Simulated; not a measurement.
## CO on the 1x1 (100) surface of monoclinic ZrO2 (cut with top plane 2 O), one in a 1x1 cell, started at the site 'over Zr at depth 1.1 Å'

Host crystal: monoclinic ZrO2, with a band gap (PBE, scalar-relativistic without spin-orbit coupling).

Method: r2SCAN, at the PBE geometry (plane waves to 500 eV, PAW).

Set-up: 26 atoms, 9.4 Å thick at the start under the adsorbate (thin: gaps and levels are the slab's own); mesh 4x4x1; 0.01 eV smearing; dipole correction on; single point; no symmetry held, on the structure that PBE left; no spin, no spin-orbit, no U, no dispersion correction. At the end it is bonded to Zr. In PBE it is, or lies within 0.03 eV of, the lowest of the starts that converged; the order may differ at this level.

```yaml
adsorption energy against CO(g) at the same level: -0.58 eV
gap_of_the_slab_on_its_k_mesh: 3.58 eV
highest_filled_level_below_the_top_vacuum_level: 6.83 eV
change_of_the_step_from_the_bottom_to_the_top_vacuum_level_against_the_clean_slab: -0.75 eV
height of the binding atom over the mean of the host atoms within 0.3 Å of the top one: 1.165 Å
nearest_host_atoms_of_the_binding_atom: Zr at 2.56 Å, O at 2.90 Å, O at 3.00 Å
caution: the clean host was not checked against rearrangement in a larger or rattled cell
note: in the relaxation the adsorbate left its starting site by 1.3 Å
cost: around 5 core-minutes (rough)
```

A negative adsorption energy means that the adsorbate is more stable on the surface than in its reference.
